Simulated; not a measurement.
Functionals compared on a constructed model of the (111) surface of diamond, (√3x√3)R30° C adatom at H3 (bottom of the slab: 3 H on 3 bottom sites), in the program (plane waves, PAW). The structure was relaxed with PBE; the other rows are single points on it. Cutoff 420 eV (500 eV for r2SCAN).

Slab: 28 atoms, 8.7 Å thick at the start with caps and adatoms (thin: gaps and levels are the slab's own); k 7x7x1, smearing 0.025 eV, dipole-corrected; 6 atoms held, the rest relaxed; start symmetry kept, larger cells not searched; spin-polarised, ending with about 1.0 μB a cell; orders that need a larger cell were not tried, no spin-orbit, no U. In PBE it lies 0.44 eV a 1x1 cell over the lowest computed structure of the same composition ((√3x√3)R30° C adatom at T4). These notes are the PBE run's. r2SCAN: The program's check for a lower electronic state was not made.

| functional | magnetic moment of the cell (μB) | rough cost of the single point |
|---|---|---|
| PBE | 1.00 | – |
| r2SCAN | 1.00 | roughly 100 core-seconds |

The program is a first-principles code.
